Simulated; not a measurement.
Structure of amorphous Si24O48Cu3 (periodic cell):

```xyz
75
Lattice="10.3887 0.0000 0.0000 0.0000 10.3887 0.0000 0.0000 0.0000 10.3887" Properties=species:S:1:pos:R:3 pbc="T T T"
Si     5.7612     9.8137     6.0727
Si     5.9843     5.2040     8.3563
Si     4.1934     2.8576     8.7187
Si     8.7493     8.9382     7.9383
Si     1.4997     7.0234     6.4179
Si     3.4045     0.3660     4.4869
Si     1.7651     8.3298     3.5940
Si     3.3493     8.5482    10.1696
Si     2.4490     3.6541     0.6351
Si     7.3917     3.7732     6.0264
Si     0.6005     8.0465     9.3283
Si     6.8930     1.4625     8.0622
Si     1.7540     2.1843     3.1687
Si     0.0301     5.0189     9.6862
Si     7.9960     1.2087     0.3851
Si     2.4763     2.6963     6.0544
Si     3.4819     6.3434     1.8488
Si     5.8511     9.3845     1.1674
Si     7.6996     4.3197     0.5865
Si     7.2718     9.0316     3.6294
Si    10.0191     0.0302     2.5488
Si    10.3169     4.3311     6.6675
Si     6.4843     6.7080     2.1258
Si     4.3056     7.5800     7.4867
O      9.8487     4.6973     8.2015
O      6.0178     9.6398     2.7877
O      3.1566     1.2948     3.1711
O      4.8924     8.4814     6.2846
O      6.9531     4.9284     7.1076
O      0.9824     3.0861     6.7169
O      4.9322     6.4718     2.6034
O      2.3219     7.0453     2.7622
O      1.5823     2.7656     1.6733
O      7.1877     5.2892     1.8013
O      5.6167     2.0711     8.8525
O      7.0470     9.3222     5.1986
O      1.4186     4.2154     9.9109
O      9.5880    10.1460     7.1581
O      7.4344     2.3236     6.8252
O      9.0014     4.0680     5.7346
O      9.3339     0.5889     1.1599
O      3.5445     7.0450     0.3759
O      6.7720     0.1422     0.5221
O      6.4200     7.8495     0.9085
O      1.1726     7.8851     5.0521
O      3.2210     2.2996     7.5644
O      0.6584     9.1236     2.6385
O      4.8847     0.4574     5.1592
O      8.7023     9.8887     3.4450
O      3.0461     9.2548     4.0013
O      3.7783     8.6292     8.6122
O      1.7490     8.8880    10.1533
O      3.0842     6.7474     6.7694
O      0.9277     7.8453     7.7167
O      9.5886     8.8525     9.4043
O      8.1344     1.2922     9.1391
O      0.7481     5.6331     6.1320
O      3.1695     4.7860     1.5656
O      1.9334     3.2356     4.3983
O      3.5460     2.7688    10.2202
O      9.2850     4.5928     0.3722
O      0.4127     6.5746     9.9747
O      0.3896     1.2424     3.3272
O      6.3520     3.7191     4.8148
O      5.4870     6.7488     8.2195
O      7.3946     7.4429     3.3010
O      6.3339     0.0400     7.4529
O      4.5659     4.4040     8.3603
O      6.8057     4.8177     9.7105
O      2.3565     0.9687     5.6447
O      4.2989     9.5449     0.6758
O      7.5887     2.7087     0.9341
Cu     0.8441     0.3258     6.5697
Cu     4.4853     3.5601     5.0300
Cu     9.2066    10.1155     5.3431
```

Computed with PBE, scalar-relativistic without spin-orbit coupling (plane waves to 420 eV, PAW). In the spin-polarised cell the level spacing at the Fermi energy can part levels of unlike spin.

A CHGNet melt-quench gave the starting glass, which DFT then relaxed. O atoms were pushed apart under 1.9 Å during the dynamics, to hinder bonds among them. The hot cell started wider than the set density and was brought back towards it in steps. It is the lowest in DFT energy of 2 quenches. It is a model cell: composition and starting density were chosen by hand, and all elements were melted together. No dispersion term was used. Its density started from a set value of 2.42 and ended at 2.42 g/cm³. The simulated quench (nominally 480 K/ps over its main leg) is rapid and tends to freeze in more defects than a deposited or slowly cooled glass has. Values belong to this one cell and scatter from quench to quench. The volume was held where the preparation left it, at a PBE pressure of 0.8 GPa. Stress components on the final sampling reach 2.1 GPa.

Neighbours within Si-Si 2.60 Å, Si-O 1.96 Å, Si-Cu 2.67 Å, O-O 1.58 Å, O-Cu 2.38 Å, Cu-Cu 2.90 Å count as bonded. Two cations that share two anions don't count as bonded, nor two that share one unless they lie closer than Si-Si 2.38 Å, Si-Cu 2.60 Å, Cu-Cu 2.82 Å.

Give the coordination numbers, mean bond lengths and angles.


The mean coordination of Si by anions comes out as 3.92 (1 with 2, 23 with 4); 1 close contacts or bonds to cations besides and the mean coordination of O is 2.08 (44 with 2, 4 with 3). The mean coordination of Cu by anions is 2.00 (1 with 1, 1 with 2, 1 with 3); 3 close contacts or bonds to cations besides and the mean Si-O bond is 1.640 Å (spread 0.032 Å, 94 counted). The mean O-Cu bond comes out as 1.958 Å (spread 0.162 Å, 6 counted) and the mean Cu-Cu close contact is 2.443 Å (spread 0.000 Å, 1 counted). The bond angle at Si comes out as mean 109.2°, spread 8.6°. The bond angle at O is mean 133.9°, spread 16.6° and the angle at Cu, close contacts to cations included, comes out as mean 117.9°, spread 45.5°.

Counting close contacts to cations too, which Si and O atoms depart from the most common coordination of their element, and what surrounds each Cu?

Si4 has 2 (O38 1.66 Å, O55 1.69 Å); Si16 has 5 (O30 1.68 Å, O46 1.73 Å, O70 1.78 Å, O59 1.82 Å, Cu74 2.41 Å); O36 has 3 (Si20 1.61 Å, Si1 1.63 Å, Cu75 2.31 Å); O38 has 3 (Si4 1.66 Å, Cu73 1.84 Å, Cu75 1.85 Å); O49 has 3 (Si20 1.68 Å, Si21 1.68 Å, Cu75 1.98 Å); O70 has 3 (Si6 1.67 Å, Si16 1.78 Å, Cu73 1.89 Å); The three Cu atoms all differ, so none of their coordinations is the most common: Cu73 has 3 (O38 1.84 Å, O70 1.89 Å, Cu75 2.44 Å); Cu74 has 2 (O64 1.89 Å, Si16 2.41 Å); Cu75 has 4 (O38 1.85 Å, O49 1.98 Å, O36 2.31 Å, Cu73 2.44 Å).
